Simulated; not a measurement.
## Variants of one calculation on PbI2 (R-3m, 6 atoms in the cell)

```yaml
crystal:
  lattice:
    - [2.33913, 1.35050, 14.94032]
    - [-2.33913, 1.35050, 14.94032]
    - [0.00000, -2.70100, 14.94032]
  atoms:
    - { symbol: Pb, position: [0.58304, 0.58304, 0.58304] }
    - { symbol: Pb, position: [0.41696, 0.41696, 0.41696] }
    - { symbol: I, position: [0.12550, 0.12550, 0.12550] }
    - { symbol: I, position: [0.87450, 0.87450, 0.87450] }
    - { symbol: I, position: [0.29156, 0.29156, 0.29156] }
    - { symbol: I, position: [0.70844, 0.70844, 0.70844] }
```

Base run A: HSE06, default PAW files made with PBE run with an electronic-structure code, self-consistent single point.

Its settings: basis.ecutwfc = 420 eV; kpoints.mp_grid.grid = 3 3 3; hamiltonian.xc = hse06; hamiltonian.pseudopotentials = {kind: paw} (the program's default PAW files); scf.occupations.method = gaussian; scf.occupations.width = 0.01 eV.

The starting cell comes from a database of computed structures (which also holds hypothetical and non-ambient phases and stackings), without a prior relaxation at this level. Its lattice was rescaled by a random factor within 2.5 % of one. Spin-orbit coupling is off. The program's pressure includes its estimate of the finite-basis (Pulay) stress.

ΔF is the free energy per atom less that of run A. A dash stands where there is no value to compare (another energy zero or no entropy term, no result, no spin, no clean gap, or a mesh too coarse for one). Absolute energies have different zeros for different potentials, functionals, Hubbard and dispersion terms and are not compared across them.

Runs D sample the zone with one or two k-points, far too few for so small a cell.

Runs:
- B: hamiltonian.xc: hse06 → pbesol [PBEsol]
- C: hamiltonian.xc: hse06 → pbe0 [PBE0]
- D: kpoints.mp_grid.grid: 3 3 3 → 1 1 1
- E: kpoints.mp_grid.grid: 3 3 3 → 2 2 2
- F: kpoints.mp_grid.shift: default → 0.5 0.5 0.5
- G: scf.convergence.dr2_threshold: default (1e-07 eV) → 1e-10 eV
- H: scf.mixing.preconditioner: default (the program chose none) → kerker; scf.mixing.q_tf: default → 0.5
- I: scf.mixing.algorithm: default (the program chose MSR1) → broyden; scf.mixing.beta: default → 0.05

| run | ΔF (meV/atom) | pressure (GPa) | largest force (eV/Å) | gap on the mesh (eV) | k-points |
|---|---|---|---|---|---|
| A | 0.00 | -0.67 | 0.212 | 3.157 | 6 |
| B | – | -1.55 | 0.290 | 2.328 | 6 |
| C | – | -0.70 | 0.216 | 3.822 | 6 |
| D | 1930.2 | 10.50 | 0.579 | 2.976 | 1 |
| E | 56.2 | -0.26 | 0.399 | 3.157 | 4 |
| F | 0.00 | -0.67 | 0.212 | 3.193 | 6 |
| G | 0.00 | -0.67 | 0.212 | 3.157 | 6 |
| H | 0.00 | -0.67 | 0.212 | 3.157 | 6 |
| I | 0.00 | -0.67 | 0.212 | 3.157 | 6 |

Run C against A: The pressure moves little (-0.67 to -0.70 GPa), the largest force hardly changes (0.212 to 0.216 eV/Å) and the gap on the mesh goes from 3.157 to 3.822 eV.

Run F against A: The free energy is nearly the same (within 1 meV/atom), the pressure stays at -0.67 GPa, the largest force stays at 0.212 eV/Å and the gap on the mesh goes from 3.157 to 3.193 eV.

Run B against A: The pressure goes from -0.67 to -1.55 GPa, the largest force goes from 0.212 to 0.290 eV/Å and the gap on the mesh goes from 3.157 to 2.328 eV.

Left out of this page: 1 run of the series stopped by limits of time or memory.

Keys are those of the program.
